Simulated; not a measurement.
An input (PBEsol (PAW, no spin-orbit coupling)):

Input:
```yaml
crystal:
  lattice:
    - [0, 2.9029085919, 2.9029085919]
    - [2.9029085919, 0, 2.9029085919]
    - [2.9029085919, 2.9029085919, 0]
  atoms:
    - { symbol: Nb, position: [0.25, 0.25, 0.25] }
    - { symbol: Nb, position: [0, 0, 0] }
basis: { ecutwfc: 420, ecutrho_ratio: 4, xc_grid: 2, fft_grid_basis: typed }
kpoints: { mp_grid: { grid: [14, 14, 14] } }
hamiltonian:
  xc: pbesol
  dispersion: none
  pseudopotentials: { kind: paw }
scf: { occupations: { method: fermi_dirac, width: 0.05 } }
relax: { f_tol: 0.01, max_steps: 60, cell: { stress_tol: 0.02, p_target: 0.3 } }
output: { forces: true, stress: true }
checkpoint: { write: state.ck, write_every: 1000 }
```

Question: Which symmetry and how many k-points will the program report, and about how many plane waves at Γ?

Answer: Space group Fd-3m (ITA 227) with 48 operations, k-points 104 of 2744, and 941 plane waves at Γ.

Load acts through the strain it causes; cell and atoms are relaxed under it. Whether these cells are dynamically stable was not tested. The final runs are not spin-polarised. The cell was made from Nb in the diamond structure (space group Fd-3m, No. 227; a hypothetical phase, not in the database extracts checked) by this change: pressure 0.3 GPa.
